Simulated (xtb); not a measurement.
xtb 6.7.1, GFN1-xTB: Nb(NMe)(F)2(OH) (C[N]=[Nb]([OH])([F])[F]), 10 atoms. The geometry is a generated start, not checked to be a minimum at this level.

| Quantity | Result |
|---|---|
| run flags | --grad |
| method | GFN1-xTB |
| --acc | 1 (default) |
| --etemp (K) | 300 (default) |
| basis functions | 38 |
| valence electrons | 38 |

```xyz
10

Nb     0.0071     0.8996     1.0283
N      0.1489    -0.0003    -0.4907
C      0.2101    -0.8061    -1.6476
H      1.2525    -1.0729    -1.8555
H     -0.3755    -1.7243    -1.5109
H     -0.1864    -0.2521    -2.5063
F      1.7846     1.4542     1.3126
F     -0.9705     2.4143     0.4873
O     -0.7350    -0.1078     2.3270
H     -1.1357    -0.8047     2.8559
```

Charge 0 and multiplicity 1 are set for this test and not shown to be the ground state.

One run each on 1 thread. Values of broydamp tried: 0.02, 0.05, 0.1, 0.2, 0.4 (default), 0.6, 0.8, 1.

**Question.** Which value of broydamp needs the fewest SCC iterations, and what happens away from it?

**Answer.** Fewest SCC iterations, within one of each other: 0.1 with 15, 0.2 with 15, 0.4 (default) with 15, 0.6 with 14, 0.8 with 14, 1 with 15. The count rises to 21 at 0.02. All converge to one solution.

```json
[
 {"broydamp": "0.02", "SCC iterations": "21", "end": "same solution"},
 {"broydamp": "0.05", "SCC iterations": "19", "end": "same solution"},
 {"broydamp": "0.1", "SCC iterations": "15", "end": "same solution"},
 {"broydamp": "0.2", "SCC iterations": "15", "end": "same solution"},
 {"broydamp": "0.4 (default)", "SCC iterations": "15", "end": "same solution"},
 {"broydamp": "0.6", "SCC iterations": "14", "end": "same solution"},
 {"broydamp": "0.8", "SCC iterations": "14", "end": "same solution"},
 {"broydamp": "1", "SCC iterations": "15", "end": "same solution"}
]
```
